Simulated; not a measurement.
Consider Ni in the fcc (Cu type) structure (space group Fm-3m, No. 225; a = 3.5206 Å; ferromagnetic; relaxed with 0.1 eV smearing). Axes: x, y, z lie along the cube axes.

(Cell as relaxed with PBE.)

Levels (PAW): PBE (420 eV, without spin-orbit coupling); r2SCAN (500 eV, without spin-orbit coupling).

Each level relaxes its own structure.

```tsv
base	PBE	r2SCAN
volume per atom	10.91 Å³	10.53 Å³
lattice parameter a	352.1 pm	347.9 pm
band gap	zero	zero
largest site moment	0.67 μB	0.79 μB
```

Now apply this change: biaxial strain −1.90 %, plane normal [110], relaxed out of plane (Cartesian); in-plane vectors clamped, the third vector and the atoms free.

| quantity | PBE | r2SCAN |
|---|---|---|
| out-of-plane strain | +1.53 % | +1.52 % |
| magnetic state | ferromagnetic | ferromagnetic |
| mean in-plane stress (compression positive) | +7.6 GPa | +8.4 GPa |

PBE's in-plane stress lies 0.88 GPa below r2SCAN's; the two agree on the magnetic state. Neither level is exact; r2SCAN is the comparison here, not a measurement.

The magnetic state is the one reached from the starting moments; the real material's order can differ, and small cells can't hold many antiferromagnetic ones. Stability against distortions was not tested.
